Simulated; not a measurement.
**NbAl3 (I4/mmm, No. 139; cell taken from a computed entry)**

Computed with PBE (PAW).

Settings: plane-wave cutoff 520 eV, no spin polarisation, scalar-relativistic PAW data made under PBE.

Cell (relaxed at this level):

Space group I4/mmm (No. 139); a = 3.8517 Å, b = 3.8517 Å, c = 8.6344 Å, α = 90.00°, β = 90.00°, γ = 90.00°

```tsv
atom	site	symmetry	x	y	z
Al	2b	4/mmm	0.0000	0.0000	0.5000
Al	4d	-4m2	0.0000	0.5000	0.2500
Nb	2a	4/mmm	0.0000	0.0000	0.0000
```
(The calculation used a cell of 4 atoms; values per cell refer to that cell.)

```yaml
lattice_constant_a: 3.852 Å
lattice_parameter_c: 8.634 Å
```

Note: the relaxation could not lower the start's symmetry, so the cell can be a saddle point above a distorted one.

The computed numbers hold no vibrational or temperature effects.

The result took around 5 core-minutes (rough).
